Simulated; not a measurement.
**Ga2O3, response to strain**

The reference is Ga$_{2}$O$_{3}$ (space group C2/m, No. 12).

```
CELL_PARAMETERS angstrom
      6.13912    -1.52368     0.00000
      6.13912     1.52368     0.00000
     -1.37772     0.00000     5.64451
ATOMIC_POSITIONS crystal
  Ga 0.09046 0.09046 0.79527
  Ga 0.90954 0.90954 0.20473
  Ga 0.65876 0.65876 0.31444
  Ga 0.34124 0.34124 0.68556
  O  0.16524 0.16524 0.10946
  O  0.83476 0.83476 0.89054
  O  0.17323 0.17323 0.56278
  O  0.82677 0.82677 0.43722
  O  0.49625 0.49625 0.25596
  O  0.50375 0.50375 0.74404
```

Cartesian axes are those of the cell as printed.

Strains are applied to the cell and any free atomic positions relax.

Computed with an electronic-structure code, PBEsol, PAW, cutoff 420 eV, scalar-relativistic without spin-orbit coupling, earlier PAW set.

Notes on the quantities. energy relative to the base: free energy F.

```csv
variant,energy relative to the base,smallest direct gap,volume per atom,band gap
base,0 meV/atom,2.25 eV,10.56 Å³,2.22 eV
isotropic strain +4.69 %,+97 meV/atom,–,12.12 Å³,1.23 eV
uniaxial strain ε_xx = +1.29 %,+1.2 meV/atom,2.14 eV,10.70 Å³,2.12 eV
tensor shear ε_xy = −0.99 %,+1.2 meV/atom,2.24 eV,10.56 Å³,2.22 eV
tensor shear ε_xy = −0.87 %,+0.9 meV/atom,2.24 eV,10.56 Å³,2.22 eV
```

No phonon test of stability was made.
